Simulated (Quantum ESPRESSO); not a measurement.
Several settings converged on TaNi3 (Fmm2, 4 atoms in the cell)

```xyz
4
Lattice="0.0000 2.5588 3.7157 2.5540 0.0000 3.7157 2.5540 2.5588 0.0000" Properties=species:S:1:pos:R:3 pbc="T T T"
Ta     0.0000     0.0000     0.0500
Ni     2.5540     2.5588     3.7157
Ni     1.2770     1.2794     1.8578
Ni     3.8310     3.8382     5.5735
```

Base method: PBEsol, PSlibrary ultrasoft (PBE) pseudopotentials (plane waves; Quantum ESPRESSO).

Base settings: ecutwfc = 50 Ry; ecutrho = 300 Ry; occupations = smearing; smearing = fd; degauss = 0.0073499 Ry; input_dft = pbesol; potentials = {Ta: Ta.pbe-spn-rrkjus_psl.1.0.0.UPF, Ni: Ni.pbe-n-rrkjus_psl.1.0.0.UPF}; K_POINTS = automatic 4 4 4 0 0 0; conv_thr = 1e-10 Ry; mixing_beta = 0.4.

The count of work is k-points × plane waves × bands × iterations; it is no time. Core times come from one kind of shared machine, to one figure; runs under 30 s give none.

**The cutoff for other potential files**

Level: DFT, PBEsol, plane waves, GBRV 1.5 ultrasoft (PBESOL) pseudopotentials.

In this ladder: input_dft = default; pseudopotentials = {Ta: ta_pbesol_v1.uspp.F.UPF, Ni: ni_pbesol_v1.4.uspp.F.UPF}. Moved along: ecutrho.

The mesh stays at the base's, so the ladder's end is converged at best in this setting alone.

Only quantities that move along the ladder and can be compared are tabulated.

```csv
ecutwfc,free energy less the last step's (meV/atom),pressure (GPa),largest difference of a force vector from the last step's (eV/Å),count of work / last,core time / last (rough)
22 Ry,20061.83,-1177.92,0.379,0.11,–
28 Ry,3240.62,-259.67,0.031,0.15,–
35 Ry,295.16,-37.74,0.021,0.22,0.2
42 Ry,22.98,-6.75,0.003,0.27,0.2
50 Ry,9.24,-4.59,0.001,0.38,0.3
60 Ry,5.19,-4.50,0.001,0.49,0.5
75 Ry,3.09,-4.55,0.000,0.65,0.6
100 Ry,0.00,-4.43,0.000,1.0,1
```

Coarsest ecutwfc that holds the free energy within 2 meV/atom: not settled: the last two steps still differ by 3.1 meV/atom, over half the tolerance, so the ladder does not show it.

Coarsest ecutwfc that holds the forces within 0.005 eV/Å of the last step, with all finer ones: 42 Ry, at 0.27 of the last step's count of work and about 0.2 of the last step's time; the step before is off by 0.021 eV/Å.

Coarsest ecutwfc that holds the pressure within 1 GPa of the last step, with all finer ones: 50 Ry, at 0.38 of the last step's count of work and about 0.3 of the last step's time; the step before is off by 2.3 GPa.

At the lowest cutoff the pressure lies 1170 GPa under the last step's, the usual sign of Pulay stress in an incomplete plane-wave basis.

**The density cutoff**

The second cell is the first with its lattice scaled by 0.98.

The mesh stays at the base's, so the ladder's end is converged at best in this setting alone.

Only quantities that move along the ladder and can be compared are tabulated.

```csv
ecutrho,free energy less the last step's (meV/atom),energy of the compressed cell less the first (meV/atom),pressure (GPa),largest difference of a force vector from the last step's (eV/Å)
100 Ry,-13.88,12.67,-4.52,0.010
150 Ry,-1.00,12.23,-5.73,0.001
200 Ry,-0.25,12.20,-5.76,0.001
250 Ry,-0.10,12.19,-5.77,0.000
300 Ry,-0.06,12.20,-5.77,0.000
500 Ry,-0.01,12.19,-5.77,0.000
800 Ry,0.00,12.19,-5.77,0.000
```

Coarsest ecutrho that holds the energy of the compressed cell less the first within 0.2 meV/atom of the last step, with all finer ones: 150 Ry; the step before is off by 0.48 meV/atom.

Coarsest ecutrho that holds the pressure within 0.5 GPa of the last step, with all finer ones: 150 Ry; the step before is off by 1.2 GPa.

Coarsest ecutrho that holds the forces within 0.005 eV/Å of the last step, with all finer ones: 150 Ry; the step before is off by 0.010 eV/Å.

The energy difference between the two cells stays within 1 meV/atom of the last step's from 100 Ry on, the total only from 200 Ry on: much of the error is common to both cells and cancels.

**The relaxed cell against the cutoff**

On TaNi₃ (Fmmm, 4 atoms in the cell): atoms on their sites.

In this ladder: calculation = vc-relax; tprnfor = default; tstress = default. Moved along: ecutrho.

The mesh stays at the base's, so the ladder's end is converged at best in this setting alone.

Only quantities that move along the ladder and can be compared are tabulated.

| ecutwfc | relaxed volume (Å³/atom) | relaxation steps | core time / last (rough) |
|---|---|---|---|
| 25 Ry | 10.357 | 3 | 0.1 |
| 30 Ry | 11.371 | 4 | 0.1 |
| 35 Ry | 11.754 | 5 | 0.2 |
| 42 Ry | 11.785 | 5 | 0.2 |
| 50 Ry | 11.849 | 5 | 0.3 |
| 75 Ry | 11.877 | 5 | 0.6 |
| 100 Ry | 11.888 | 5 | 1 |

Coarsest ecutwfc that holds the relaxed volume within 0.024 Å³/atom of the last step, with all finer ones: 75 Ry; the step before is off by 0.039 Å³/atom.

At the lowest cutoff the cell relaxes to a volume 13 % smaller than at the highest.

On the base run: the starting cell comes from a database of computed structures (which also holds hypothetical and non-ambient phases and stackings), without a prior relaxation at this level. Its lattice was rescaled by up to half a per cent. One atom was moved a little off its site on purpose. Spin polarisation is off. Without a gap this mesh is coarse (it stands for a supercell whose shortest vector is 14 Å).
